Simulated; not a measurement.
# Carrier properties of WO3 under load (space group Cmmm)

Here is the system:

```
WO3
1.0
    3.79661    -0.01356     0.00000
   -0.01356     3.79661     0.00000
    0.00000     0.00000     3.79975
W O
1 3
Direct
  0.00000   0.00000   0.00000
  0.00000   0.00000   0.50000
  0.50000   0.00000   0.00000
  0.00000   0.50000   0.00000
```

The numbers are results of PBEsol with spin-orbit coupling, rigid bands (plane waves, PAW), not measurements. Condition of this run: uniaxial stress along [110] of 1 GPa (compression positive) (the target of the relaxation). Geometry: cell and atoms relaxed with PBEsol, then loaded as said.

```json
{
 "band_gap": "0.40 eV",
 "electron conductivity mass (300 K, dilute)": "0.26 mₑ",
 "hole conductivity mass (300 K, dilute)": "2.0 (x), 2.0 (y), 1.92 (z) mₑ",
 "effective density of states N_c (300 K)": "6.9e18 cm⁻³",
 "effective density of states N_v (300 K)": "6.5e20 cm⁻³",
 "density_of_states_mass_electrons": "0.42 mₑ",
 "density_of_states_mass_holes": "8.8 mₑ",
 "Seebeck coefficient, n-type 1e19 cm⁻³, 300 K": "-218 μV/K",
 "best n-type power factor at 300 K for τ = 10 fs (best axis; densities from 1e16 to 1e21 cm⁻³ tried, whether or not they can be reached)": "24 μW/(cm·K²) at 3e20 cm⁻³",
 "Seebeck coefficient, p-type 1e19 cm⁻³, 300 K": "570 μV/K"
}
```

Rigid bands; masses and Seebeck coefficients take one relaxation time τ for all states and one kind of carrier; polarons and phonon drag are left out.

WO3 under load (space group Cmmm) is not the form stable at room temperature and pressure; it is the ideal cubic perovskite, slightly sheared by the load, with W at the centre of untilted octahedra. This is a hypothetical form, and its gap is much smaller than that of the distorted, stable one.
